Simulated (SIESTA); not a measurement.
## Short convergence ladders for VIr3 (P4mm, 4 atoms in the cell)

```yaml
crystal:
  lattice:
    - [3.79774, 0.00000, 0.00000]
    - [0.00000, 3.79774, 0.00000]
    - [0.00000, 0.00000, 3.79774]
  atoms:
    - { symbol: V, position: [0.00000, 0.00000, 0.01317] }
    - { symbol: Ir, position: [0.50000, 0.50000, 0.00000] }
    - { symbol: Ir, position: [0.00000, 0.50000, 0.50000] }
    - { symbol: Ir, position: [0.50000, 0.00000, 0.50000] }
```

Base method: LDA PW92, numerical atomic orbitals DZP, PseudoDojo LDA standard norm-conserving potentials (rewritten from UPF to PSML) (SIESTA 5.4.2).

Base settings: XC.functional = LDA; XC.authors = PW92; potentials = PseudoDojo LDA standard; PAO.BasisSize = DZP; PAO.EnergyShift = 0.01 Ry; MeshCutoff = 300 Ry; kgrid.MonkhorstPack = 3 3 3; OccupationFunction = MP; OccupationMPOrder = 0; ElectronicTemperature = 1160.45 K.

Core times come from one kind of shared machine, to one figure; runs under 30 s give none.

**The setting basis size**

Level: DFT, LDA PW92, numerical atomic orbitals TZDP, PseudoDojo LDA standard norm-conserving potentials (rewritten from UPF to PSML).

Moved along: PAO.BasisSize.

The second cell is the first with its lattice scaled by 0.98.

The mesh stays at the base's, so the ladder's end is converged at best in this setting alone.

The sets are ordered by size and need not be nested.

Only quantities that move along the ladder and can be compared are tabulated.

| basis (functions) | energy of the compressed cell less the first (meV/atom) | pressure (GPa) | largest difference of a force vector from the last step's (eV/Å) |
|---|---|---|---|
| SZ (40) | -80.90 | -27.52 | 0.067 |
| SZP (52) | 21.08 | -10.24 | 0.024 |
| DZ (64) | -117.79 | -35.61 | 0.071 |
| DZP (76) | 18.69 | -8.45 | 0.046 |
| TZP (100) | 7.78 | -10.60 | 0.027 |
| TZDP (112) | 6.46 | -10.42 | 0.000 |

Coarsest basis (functions) that holds the energy of the compressed cell less the first within 2 meV/atom: not settled: the last two steps still differ by 1.3 meV/atom, over half the tolerance, so the ladder does not show it.

Coarsest basis (functions) that holds the forces within 0.02 eV/Å: not settled: the last two steps still differ by 0.027 eV/Å, over half the tolerance, so the ladder does not show it.

Coarsest basis (functions) that holds the pressure within 1 GPa of the last step, with all finer ones: TZP (100); the step before is off by 2.0 GPa.

**The relaxed cell against the cutoff**

On VIr3 (Pm-3m, 4 atoms in the cell): atoms on their sites.

In this ladder: MD.TypeOfRun = FIRE; MD.Steps = 40; MD.MaxForceTol = 0.02 eV/Ang; MD.VariableCell = true; MD.MaxStressTol = 0.05 GPa.

The k-mesh stays at the base's, so the ladder's end is converged at best in this setting alone.

Only quantities that move along the ladder and can be compared are tabulated.

| MeshCutoff | relaxed volume (Å³/atom) | relaxation steps | core time / last (rough) |
|---|---|---|---|
| 150 Ry (175 Ry used) | 13.386 | 8 | 0.05 |
| 180 Ry (199 Ry used) | 13.421 | 29 | 0.2 |
| 210 Ry (252 Ry used) | 13.387 | 17 | 0.1 |
| 300 Ry (311 Ry used) | 13.428 | 26 | 0.2 |
| 360 Ry (448 Ry used) | 13.407 | 10 | 0.2 |
| 450 Ry (486 Ry used) | 13.391 | 16 | 0.3 |
| 600 Ry (699 Ry used) | 13.413 | 29 | 1 |

Coarsest MeshCutoff that holds the relaxed volume within 0.013 Å³/atom: not settled: the last two steps still differ by 0.021 Å³/atom, over half the tolerance, so the ladder does not show it.

At the lowest cutoff the cell relaxes to a volume 0.2 % smaller than at the highest, but neighbouring cutoffs scatter by as much, so this is no trend.

On the base run: the starting cell comes from a database of computed structures (which also holds hypothetical and non-ambient phases and stackings), without a prior relaxation at this level. Its lattice was rescaled by up to half a per cent. One atom was moved a little off its site on purpose. Spin polarisation is off. Values carry the incompleteness of an atom-centred basis. Without a gap this mesh is coarse (it stands for a supercell whose shortest vector is 11 Å).

Left out of this page: 1 run of the series outside the window shown, repeating another row's setting, or not comparable.
